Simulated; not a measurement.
zinc blende AlAs, (110) cell, strained to GaAs -3.0% (held in plane at the lattice of GaAs strained by -3 %) (the substrate's cell is 0.1 % off cubic on its mesh, so the two in-plane strains differ): strain -2.68 and -2.78 % in plane, +1.81 % along the normal after relaxing.

```
CELL_PARAMETERS angstrom
      3.94224     0.00000     0.00000
      0.00000     5.56951     0.00000
      0.00000     0.00000     4.12384
ATOMIC_POSITIONS crystal
  Al 0.00000 0.99635 0.00000
  As 0.50000 0.25365 0.00000
  Al 0.50000 0.49635 0.50000
  As 0.00000 0.75365 0.50000
```

Methods: PBE (plane waves to 420 eV, PAW); PBE with spin-orbit coupling (plane waves to 420 eV, PAW); HSE06 (plane waves to 420 eV, PAW); HSE06 with spin-orbit coupling (plane waves to 420 eV, PAW). Geometries and values that name no level are of the first. Values not marked SOC have no spin–orbit coupling; PBE gaps are too small against experiment. Its k-point mesh 8×6×8, Fermi–Dirac width 0.01 eV. HSE06 ran on meshes of its own (5×4×5, 4×3×4); its edges and gaps are taken over the mesh and over extra points off it, mostly where PBE has its edges.

All levels ran on one geometry.

```json
[
 {"level": "PBE", "mesh": "8×6×8", "gap (eV)": "1.09", "valence edge over the mean potential (eV)": "1.42", "conduction edge (eV)": "2.52"},
 {"level": "HSE06", "mesh": "5×4×5", "gap (eV)": "1.72", "valence edge over the mean potential (eV)": "0.98", "conduction edge (eV)": "2.70"},
 {"level": "PBE+SOC", "mesh": "8×6×8", "gap (eV)": "1.03", "valence edge over the mean potential (eV)": "1.49", "conduction edge (eV)": "2.52"},
 {"level": "HSE06+SOC", "mesh": "4×3×4", "gap (eV)": "1.66", "valence edge over the mean potential (eV)": "1.05", "conduction edge (eV)": "2.71"}
]
```
